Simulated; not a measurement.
Substrate model: alpha-Al2O3(0001), fully hydroxylated, (sqrt3 x sqrt3)R30 cell, 3 oxygen layers, lowest OH layer fixed; cell 8.3 x 8.3 Å at 120°; about 4 Å thick over the host's atoms, 18 atoms held. All values below come from PBE-D3(BJ) (plane waves to 420 eV, PAW). k mesh 1 x 1 x 1. The slab states were run without spin polarisation. No spin-orbit coupling. No Hubbard U. A thicker slab, a larger cell or a denser mesh can move such energies by a tenth of an eV or more. No zero-point or entropy terms are included. Each state was relaxed from one prepared geometry.

One H2O a cell is brought to the surface left by an earlier step (WCl6 exchanges a ligand with a surface O-H group and HCl forms), after HCl has left. Relaxed result near the molecule:

```csv
atom,x (Å),y (Å),z (Å)
O(0),-6.451,5.462,6.120
O(1),-1.821,2.888,6.129
O(3),-4.201,4.449,7.145
O(4),-6.372,8.318,6.128
O(6),-8.860,9.528,6.106
O(8),-6.473,2.817,6.153
H(48),-6.468,5.513,7.097
H(49),-8.027,7.073,6.292
H(50),-3.157,6.984,6.289
H(52),-6.138,8.446,7.062
H(54),-8.787,9.136,6.993
H(56),-6.533,2.906,7.124
W(a0),-4.160,4.405,8.923
Cl(a1),-2.672,2.724,9.086
Cl(a2),-6.022,5.966,9.064
Cl(a4),-4.167,4.531,11.296
Cl(a5),-2.785,6.258,9.024
Cl(a6),-5.918,2.853,9.134
O(b0),-7.365,8.654,8.783
H(b1),-7.601,9.233,9.526
H(b2),-6.943,7.872,9.192
```

Task: What is the adsorption energy against the free H2O and the slab before, and how much of it is dispersion?

Result: -0.41 eV (negative: bound); the D3 term gives -0.22 eV of it. Its closest contacts to the rest of the cell: H(b2)...Cl(a2) 2.12 Å, O(b0)...H(52) 2.12 Å, O(b0)...H(54) 2.34 Å.
